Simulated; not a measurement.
Ag interstitial in orthorhombic CsPbBr3

These are PBE, PAW (plane waves to 420 eV) values and carry that method's errors. A supercell of 80 sites (2×1×2 repeats of a cell of 20 atoms) was used; the energies come from a 1×2×1 shifted sampling of its zone. Site at the start: void with 3Br nearest, no. 1. Charged cells carry a point-charge image correction with potential alignment at far atoms. Dielectric constants: PBE linear response of the host. Host gap at this level: 2.13 eV. A cell of this size leaves errors of a few tenths of an eV.  Spin–orbit coupling is left out, which matters for these heavy elements. Each state is the lowest found from its start.

The name describes the start; the neighbours show where the atoms ended.

Charges with a result: +1, 0. Others weren't obtained, and one of them could lie lower, also by skipping a charge.

| charge | moment (μB) | point group | largest move off a lattice site (Å) | neighbours of the last Ag atom of the defect at the end (Å) | image correction with alignment (eV) |
|---|---|---|---|---|---|
| +1 | not spin-polarised | C1 | 0.59 | Br 2.67, Br 2.74, Br 2.76, Br 2.77, Pb 3.37 | 0.15 |
| 0* | 1.0 | C1 | 0.59 | Br 2.67, Br 2.74, Br 2.77, Br 2.77, Pb 3.36 | – |

* At this level the carrier isn't localised at the defect: at charge 0 electrons occupy the conduction band. Such a state is shallow or no state of the defect, and this cell gives it no level.

Point groups are those of the whole cell at tolerances of 0.03 and 0.1 Å ("near" where only the looser one holds); none is given for unsettled states.

No other site or start that was run ended lower by more than 0.1 eV.

Flagged in the runs: a host whose relaxation on this sampling wasn't shown to rest.
